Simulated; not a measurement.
WS2 (P-3m1, No. 164, 12 atoms in the cell; start mp-1028441; a film of four S–W–S layers with vacuum between its periodic images, not a bulk crystal) was calculated with LDA (PAW).

Numerical settings: plane-wave cutoff 520 eV, 12×12×1 k mesh (along the axes of the cell as run), Fermi–Dirac smearing 0.01 eV, no spin polarisation, scalar-relativistic PAW data made under PBE.

Cell (relaxed at this level):

```xyz
12
Lattice="3.1264 0.0000 0.0000 -1.5632 2.7075 0.0000 0.0000 0.0000 33.3317" Properties=species:S:1:pos:R:3 pbc="T T T"
W      1.5632     0.9025    13.6262
W      0.0000     1.8050    19.7055
W      1.5632     0.9025    25.7808
W      0.0000     1.8050     7.5509
S      1.5632     0.9025     5.9910
S      0.0000     1.8050    27.3407
S      1.5632     0.9025    18.1432
S      0.0000     1.8050    15.1884
S      0.0000     1.8050    12.0640
S      1.5632     0.9025    21.2677
S      0.0000     1.8050    24.2183
S      1.5632     0.9025     9.1133
```

### Question
Estimate the band gap and Γ–Γ gap that the calculation returns.

### Answer

band gap: 1.00 eV (on the SCF k mesh)
Γ–Γ gap: 2.38 eV

Note: the relaxation could not lower the start's symmetry, so the cell can be a saddle point above a distorted one.

Spin–orbit coupling is not included.

The computed numbers hold no vibrational or temperature effects.

The result took roughly 2.6 core-minutes.

A start named mp-… is a Materials Project structure, which need not be a measured phase.
